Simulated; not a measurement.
Adsorption energy and surface dipole of H on the unreconstructed (100) surface of rock-salt NbC (top plane C + Nb), one in a 2x2 cell, started at the site 'hollow C-C-Nb-Nb', worked from the runs' numbers; total energies count from the potentials' own zero.

The numbers are results of PBE (plane waves to 420 eV, PAW), not measurements.

Slab: 33 atoms, 6.8 Å thick at the start under the adsorbate (thin: gaps and levels are the slab's own); k 5x5x1, smearing 0.1 eV, dipole-corrected; 16 atoms held, the rest relaxed; start symmetry kept, larger cells not searched; no spin, no spin-orbit, no U, no dispersion correction.

```json
[
 {"quantity": "slab with the adsorbate", "value": "-76876.950 eV"},
 {"quantity": "clean slab, same cell and mesh", "value": "-76861.930 eV"},
 {"quantity": "reference, ½ H2(g)", "value": "-15.872 eV"},
 {"quantity": "area of the cell", "value": "40.23 Å²"},
 {"quantity": "shift of the top vacuum level on adsorption", "value": "0.446 eV"}
]
```

Q: What is the adsorption energy against this reference?

A: E(slab + adsorbate) − E(slab) − E(reference) = 0.85 eV, so H at this hollow site, where symmetry holds it, is less stable than in the reference, at a coverage of 2.49 a nm². This doesn't show that the surface can't bind H: other sites, such as on top of C, may be lower.

Q: What dipole does the adsorbate add along the outward normal (Helmholtz relation, ε₀ = 0.005526 e/(V·Å))?

A: p = −ε₀·A·ΔV = -0.099 e·Å = -0.48 D; its negative end points to the vacuum, which raises the vacuum level.
